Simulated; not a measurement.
The (100) surface of zinc-blende GaN (a metastable polymorph) in its 1x1 cell (cut with top plane N, bottom plane N), relaxed from an ideal cut (the real face may reconstruct), outermost plane spacing 1.14 Å in the ideal cut (one of several cuts of this face), with 1 N a cell over the bulk's ratio

Method: PBE (plane waves to 420 eV, PAW).

Set-up: 11 atoms, Ga5N6, 11.4 Å thick at the start; mesh 8x8x1; 0.025 eV smearing; dipole correction on; all atoms relaxed; symmetry of the start imposed; spin-polarised from one start with parallel moments (other orders not tried), ending with 3.0 μB a cell; orders that need a larger cell were not tried, no spin-orbit, no U. The slab shows no gap over 0.04 eV on its mesh.

```json
{
 "work_function_of_the_top_face": "6.93 eV",
 "ionisation potential (bulk valence edge below the top vacuum level)": "7.48 eV",
 "energy_released_by_relaxation": "0.28 eV",
 "cost": "around 7 core-minutes (rough)"
}
```
